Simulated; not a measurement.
The parent structure is KNbO₃ in the cubic perovskite structure (space group Pm-3m, No. 221; a = 3.987 Å). Axes: x, y, z lie along the cube axes.

Level of theory: PBEsol/PAW, spin-orbit coupling left out, earlier PAW set.

The change: tensor shear ε_xy = +0.79 % (engineering shear γ = 0.0158); the atoms relax in the strained cell.

### Question
Predict the stress tensor and what it implies for the stiffness.

### Answer
Stress of the strained cell less that of the base (GPa, compression positive):
```
   0.01   -1.49    0.00
  -1.49    0.01    0.00
   0.00    0.00    0.01
```

Then −Δσ/γ with γ = 2ε = 0.0158 gives relaxed-ion elastic constants: C66 ≈ 94 GPa.

No phonon test of stability was made. Many cubic perovskites are stable only at high temperature; tilts and polar distortions were not tested. This is not the structure that KNbO3 has at room temperature and ambient pressure.
